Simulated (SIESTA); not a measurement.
Input and output of a self-consistent single point for Be (P-1, 2 atoms in the cell) (SIESTA).

Method: GGA PBE, numerical atomic orbitals TZP, PseudoDojo PBE standard norm-conserving potentials (rewritten from UPF to PSML) (SIESTA 5.4.2).

The change in words: atoms moved at random. Reference geometry:
```yaml
crystal:
  lattice:
    - [1.14500, -1.98320, 0.00000]
    - [1.14500, 1.98320, 0.00000]
    - [0.00000, 0.00000, 3.58000]
  atoms:
    - { symbol: Be, position: [0.33333, 0.66667, 0.25000] }
    - { symbol: Be, position: [0.66667, 0.33333, 0.75000] }
```

Reference input (self-consistent single point, DFT, GGA PBE, numerical atomic orbitals TZP, PseudoDojo PBE standard norm-conserving potentials (rewritten from UPF to PSML)): XC.functional = GGA; XC.authors = PBE; potentials = PseudoDojo PBE standard; PAO.BasisSize = TZP; PAO.EnergyShift = 0.01 Ry; MeshCutoff = 300 Ry; kgrid.MonkhorstPack = 16 16 9; OccupationFunction = FD; ElectronicTemperature = 0.1 eV; PAO.Polarization.NonPerturbative = true; MaxSCFIterations = 150; SCF.Mixer.Method = Pulay. This run's input differs from it in these lines:

```diff
@@ -11,4 +11,4 @@
 %block LatticeVectors
-     1.145000000   -1.983198170    0.000000000
-     1.145000000    1.983198170    0.000000000
+     1.145000000   -1.983198000    0.000000000
+     1.145000000    1.983198000    0.000000000
      0.000000000    0.000000000    3.580000000
@@ -17,4 +17,4 @@
 %block AtomicCoordinatesAndAtomicSpecies
-     2.163736413    1.249233822    1.691304882  1
-     2.163736413   -1.249233822    5.073914645  1
+     2.165839564    1.291405321    1.751427387  1
+     2.161633261   -1.291405321    5.013792139  1
 %endblock AtomicCoordinatesAndAtomicSpecies
```

Output, abridged:

```
        iscf     Eharris(eV)        E_KS(eV)     FreeEng(eV)     dDmax    Ef(eV) dHmax(eV)
   scf:    1     -727.315336     -758.742336     -758.745287  1.352515-14.073701  0.455819
   scf:    2     -758.760803     -758.752009     -758.754945  0.030209-14.060107  0.354779
   scf:    3     -758.763208     -758.759113     -758.762029  0.055083-14.032434  0.132308
   scf:    4     -758.759254     -758.759185     -758.762103  0.020339-14.020170  0.001024
   scf:    5     -758.759185     -758.759185     -758.762103  0.000151-14.020274  0.000187
   scf:    6     -758.759185     -758.759185     -758.762103  0.000089-14.020388  0.000011
SCF Convergence by DM+H criterion
max |DM_out - DM_in|         :     0.0000887864
max |H_out - H_in|      (eV) :     0.0000110987
SCF cycle converged after 6 iterations

Using DM_out to compute the final energy and forces

siesta: E_KS(eV) =             -758.7592

siesta: E_KS - E_eggbox =      -758.7592

siesta: Atomic forces (eV/Ang):
     1   -0.011329   -0.195500   -0.549068
     2    0.011329    0.195500    0.549068
   Tot   -0.000000   -0.000000   -0.000000
   Max    0.549068
   Res    0.336563    sqrt( Sum f_i^2 / 3N )
   Max    0.549068    constrained

Stress tensor Voigt[x,y,z,yz,xz,xy] (kbar):       53.75       74.83       21.04       -3.70       -0.18       -0.60
(Free)E + p*V (eV/cell)     -759.2682
Target enthalpy (eV/cell)     -758.7621

siesta: Program's energy decomposition (eV):
siesta: FreeEng =      -758.762103

   [... lines left out ...]
siesta:     0.033547   -0.000373   -0.000112
siesta:    -0.000373    0.046702   -0.002310
siesta:    -0.000112   -0.002310    0.013134

siesta: Cell volume =         16.258654 Ang**3

siesta: Pressure (static):
siesta:                Solid            Molecule  Units
siesta:          -0.00033902         -0.00049101  Ry/Bohr**3
siesta:          -0.03112761         -0.04508255  eV/Ang**3
siesta:         -49.87193128        -72.23021604  kBar
```

The run converged in 6 iterations. Against the reference run the free energy goes up by 10.7 meV/atom, the pressure goes from -5.38 to -4.99 GPa and the largest force goes from 0.000 to 0.583 eV/Å.

The starting cell has typed, rounded lattice constants, without a prior relaxation at this level. For this run, on top of that: atoms moved at random. Values carry the incompleteness of an atom-centred basis. With a pressure of about -5 GPa the cell is away from its equilibrium volume at this level.
